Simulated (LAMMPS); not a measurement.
Liquid films of Si at 1940 K.

Potentials compared:
- MEAM AlSiMgCuFe.meam: classical MD, pair style meam, file AlSiMgCuFe.meam (LAMMPS); Jelinek, Groh, Horstemeyer, Houze, Kim, Wagner, Moitra and Baskes, Phys Rev B, 85, 245102 (2012)
- MEAM Si_1.meam.spline: classical MD, pair style meam/spline, file Si_1.meam.spline (LAMMPS); Lenosky, Sadigh, Alonso, Bulatov, de la Rubia, Kim, Voter and Kress, Modell Simul Mater Sci Eng, 8, 825 (2000)
- MEAM library.meam-Si: classical MD, pair style meam, file library.meam (library.meam-Si) (LAMMPS); Baskes, Phys Rev B, 46, 2727-2742 (1992)
- Si.edip: classical MD, pair style edip, file Si.edip (LAMMPS); Justo, Bazant, Kaxiras, Bulatov and Yip, Phys Rev B, 58, 2539 (1998)
- Si.sw: classical MD, pair style sw, file Si.sw (LAMMPS); Stillinger and Weber,  Phys Rev B, 31, 5262, (1985)
- Si.tersoff.mod: classical MD, pair style tersoff/mod, file Si.tersoff.mod (LAMMPS); Kumagai, Izumi, Hara and Sakai, Comp Mat Sci, 39, 457 (2007)
- Si.tersoff.modc: classical MD, pair style tersoff/mod/c, file Si.tersoff.modc (LAMMPS)
- SiCGe.tersoff-Si(D)-Ge: classical MD, pair style tersoff, file SiCGe.tersoff (SiCGe.tersoff-Si(D)-Ge) (LAMMPS); Tersoff, Phys Rev B, 39, 5566 (1989)
- SiC_1994.tersoff: classical MD, pair style tersoff, file SiC_1994.tersoff (LAMMPS); Tersoff, Phys Rev B, 49, 16349 (1994)
- SiC_Erhart-Albe.tersoff: classical MD, pair style tersoff, file SiC_Erhart-Albe.tersoff (LAMMPS); Erhart and Albe, Phys Rev B, 71, 035211 (2005)

| potential | surface tension | excess energy | rough cost (ms per atom and simulated ps) |
|---|---|---|---|
| Si.edip | 0.24 ± 0.02 N/m | 0.25 J/m² | 1 to 3 |
| MEAM AlSiMgCuFe.meam | 0.33 ± 0.01 N/m | 0.62 J/m² | 3 to 10 |
| MEAM Si_1.meam.spline | 0.80 ± 0.02 N/m | 1.0 J/m² | 10 to 30 |
| MEAM library.meam-Si | 0.76 ± 0.04 N/m | 0.96 J/m² | 1 to 3 |
| Si.sw | 0.83 ± 0.03 N/m | 1.0 J/m² | 3 to 10 |
| Si.tersoff.mod | 0.48 ± 0.01 N/m | 0.61 J/m² | 3 to 10 |
| Si.tersoff.modc | 0.49 ± 0.03 N/m | 0.65 J/m² | 3 to 10 |
| SiCGe.tersoff-Si(D)-Ge | 0.66 ± 0.06 N/m | not settled | 3 to 10 |
| SiC_1994.tersoff | 0.53 ± 0.09 N/m | not settled | 1 to 3 |
| SiC_Erhart-Albe.tersoff | 0.62 ± 0.07 N/m | not settled | 1 to 3 |

Costs are rough: whole-run CPU time with set-up and analysis, from shared machines, in bands a factor of about three wide.

Caution: the potential MEAM library.meam-Si is a first-neighbour MEAM set with a 4 Å cutoff, used here without a parameter file and away from the static properties it was fitted to.

Caution (rows SiCGe.tersoff-Si(D)-Ge, SiC_1994.tersoff and SiC_Erhart-Albe.tersoff): these potentials melt silicon far above 1940 K (SiC_Erhart-Albe.tersoff at about 2580 K), so these liquids are undercooled and relax slowly. Their excess energies can't be read from runs of 100 ps, and their surface tensions are rough.

Errors shown are sampling errors alone.
